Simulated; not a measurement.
For Hf₂S (P6₃/mmc, No. 194, 6 atoms in the cell; start mp-10000), PBEsol (PAW) gives:

* **equilibrium lattice constant a**: 3.345 Å
* **lattice parameter c**: 11.672 Å
* **bulk modulus B0**: 141 GPa
* **cohesive energy**: 6.94 eV/atom

Question: What does r²SCAN (PAW) give for the same quantities?

Answer: 
- lattice constant a: 3.381 Å (goes up by 1.1 %)
- lattice parameter c: 11.746 Å (grows by 0.6 %)
- bulk modulus: 138 GPa (decreases by 2.1 %)
- cohesive energy: 6.40 eV/atom (drops by 0.54 eV/atom)

Changes are worked out from the printed values.

Unless a cell is named, each level is at its own relaxed cell (PBEsol 18.85, r²SCAN 19.37 Å³/atom).

Levels without +SOC leave out spin–orbit coupling, which shifts energies and cells of such heavy elements.

Caveats: the bulk modulus is −V dP/dV from two relaxed cells at ±2 % in volume (PBEsol, r²SCAN); the relaxation could not lower the start's symmetry, so the cell can be a saddle point above a distorted one (PBEsol, r²SCAN). The program's density-functional and Hartree–Fock values are scalar-relativistic unless marked +SOC, with PAW data made under PBE.

A start named mp-… is a Materials Project structure, which need not be a measured phase.
